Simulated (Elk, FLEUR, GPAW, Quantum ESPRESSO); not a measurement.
## MgSe (Fm-3m, 2 atoms in the cell) computed with different codes at matched settings

Self-consistent single point, at a second geometry (lattice scaled by 0.98). First geometry:

```
MgSe
1.0
    0.00000     2.70256     2.70256
    2.70256     0.00000     2.70256
    2.70256     2.70256     0.00000
Mg Se
1 1
Cartesian
  0.00000   0.00000   0.00000
  2.70256   2.70256   2.70256
```

Shared settings, as Quantum ESPRESSO writes them: occupations = fixed; K_POINTS = automatic 9 9 9 0 0 0. Potentials and cutoffs stand in the table.

```json
[
 {"code": "Elk", "model": "PBE, all-electron FP-LAPW, Elk's shipped species files, APW+lo basis with extra local orbitals", "ΔF from the first geometry (meV/atom)": "47.2", "gap on the mesh (eV)": "1.922", "cutoff": "rgkmax 7.5"},
 {"code": "Quantum ESPRESSO", "model": "PBE, PseudoDojo standard norm-conserving (PBE) pseudopotentials", "ΔF from the first geometry (meV/atom)": "46.5", "gap on the mesh (eV)": "2.090", "cutoff": "90 Ry"},
 {"code": "FLEUR", "model": "PBE, all-electron FLAPW (FLEUR), scalar-relativistic valence", "ΔF from the first geometry (meV/atom)": "51.1", "gap on the mesh (eV)": "2.343", "cutoff": "Kmax 4.3 1/bohr"},
 {"code": "GPAW", "model": "PBE, GPAW PAW datasets PBE (gpaw-data 1.0.1)", "ΔF from the first geometry (meV/atom)": "45.7", "gap on the mesh (eV)": "2.096", "cutoff": "850 eV"}
]
```

Gaps are read on the mesh.

The spread over the programs that give each value: ΔF from the first geometry within 5.4 meV/atom; gap on the mesh within 0.421 eV.

Elk and FLEUR treat all electrons, but the usual bases taken here (sphere radii, linearisation, local orbitals, empty states) were not tested for convergence, so the values are no reference for the others. In the gap, Elk (by 0.171) and FLEUR (by 0.251) lie more than 0.12 eV from the median of the plane-wave programs.

The starting cell comes from a database of computed structures (which also holds hypothetical and non-ambient phases and stackings), without a prior relaxation at this level. Its lattice was rescaled by a random factor within 2.5 % of one. For this run, on top of that: lattice scaled by 0.98.

Left out of this page: ABINIT (with a known weakness of the program); CP2K and SIESTA (unsound by tests on forces, stress, charge or solver warnings).
